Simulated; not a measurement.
Consider a (110) superlattice of 5 layers of Si and 7 of AlP (Si in the diamond structure, AlP in zinc blende), in-plane lattice that of Si; the cell holds Si10Al7P7. Offsets are the edge of AlP less that of Si.

Methods: PBE (plane waves to 420 eV, PAW); HSE06 (plane waves to 420 eV, PAW). Geometries and values that name no level are of the first. No spin–orbit coupling; PBE gaps are too small against experiment. Its k-point mesh 6×5×1, Fermi–Dirac width 0.01 eV. HSE06 ran on meshes of its own (5×4×5); its edges and gaps are taken over the mesh and over extra points off it, mostly where PBE has its edges.

**Question.** Predict its period, gap and band alignment.

**Answer.** The period comes out as 23.41 Å. The in-plane lattice vectors are 3.869 and 5.467 Å and the strain of bulk AlP held on this lattice, in plane and along the normal comes out as -0.66 and -0.74 %, then +0.45 %. The two in-plane strains would be equal for cubic Si; they differ only because the relaxed Si cell came out slightly off cubic, a numerical residue. The PBE gap of the superlattice over the mesh and listed points off it is 0.76 eV, the valence offset, AlP less Si (PBE) is -0.91 eV and the conduction offset, AlP less Si (PBE) is +0.04 eV. The valence offset, AlP less Si (HSE06 edges on the PBE line-up) comes out as -1.05 eV and the conduction offset, AlP less Si (HSE06 edges on the PBE line-up) comes out as +0.03 eV.
